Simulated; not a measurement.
The reference is BeTe in the zinc blende structure (space group F-43m, No. 216).

```yaml
crystal:
  lattice:
    - [0.00000, 2.83176, 2.83176]
    - [2.83176, 0.00000, 2.83176]
    - [2.83176, 2.83176, 0.00000]
  atoms:
    - { symbol: Be, position: [0.00000, 0.00000, 0.00000] }
    - { symbol: Te, position: [0.25000, 0.25000, 0.25000] }
```

Cartesian axes are those of the cell as printed.

Level of theory: PBE, spin-orbit coupling left out.

Before the change:

- Valence-band top at Γ: 0.00, 0.00, 0.00 eV
- Shortest interatomic distance: 2.452 Å

Perturbation: biaxial strain −2.00 %, plane normal [001], relaxed out of plane (Cartesian); in-plane vectors clamped, the third vector and the atoms free.

Question: Predict the new valence-band top at Γ.

Answer: The valence-band top at Γ (three highest levels, from the VBM) goes from 0.00, 0.00, 0.00 eV to 0.00, 0.00, -0.20 eV.

Question: How does this affect the shortest interatomic distance?

Answer: The shortest interatomic distance decreases by 0.020 Å, from 2.452 Å to 2.432 Å.

Spin-orbit coupling, missing from the scalar runs, can matter with Te. The levels and masses belong to the bands next to the band gap. Whether these cells are dynamically stable was not tested.
